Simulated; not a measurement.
Consider a (001) superlattice of 6 layers of CaS and 6 of CdS (both in the rock salt type), in-plane lattice that of BaO; the cell holds Ca6S12Cd6 (CdS held in this type, which need not be the stable form). Offsets are the edge of CdS less that of CaS.

Values marked by level come from PBE (plane waves to 420 eV, PAW); HSE06 (plane waves to 420 eV, PAW); HSE06 with spin-orbit coupling (plane waves to 420 eV, PAW). Geometries and values that name no level are of the first. Values not marked SOC have no spin–orbit coupling; PBE gaps are too small against experiment. Its k-point mesh 8×8×1, Fermi–Dirac width 0.01 eV. HSE06 ran on meshes of its own (4×4×1, 5×5×4); its edges and gaps are taken over the mesh and over extra points off it, mostly where PBE has its edges.

Question: Predict its period, the strain of each material, its gap and its valence-band offset.

Answer: 
```
Quantity                                                                                 Result
------------------------------------------------------------------------  ---------------------
period                                                                                  33.59 Å
in-plane lattice vector                                                                 3.941 Å
strain of bulk CaS held on this lattice, in plane and along the normal    -2.42 %, then +0.97 %
strain of bulk CdS held on this lattice, in plane and along the normal    +1.43 %, then -1.15 %
PBE gap of the superlattice over the mesh and listed points off it                      0.55 eV
HSE06 gap of the superlattice over the mesh and listed points off it                    1.52 eV
HSE06+SOC gap of the superlattice over the mesh and listed points off it                1.51 eV
valence offset, CdS less CaS (PBE)                                                     +0.63 eV
valence offset, CdS less CaS (HSE06 edges on the PBE line-up)                          +0.65 eV
```
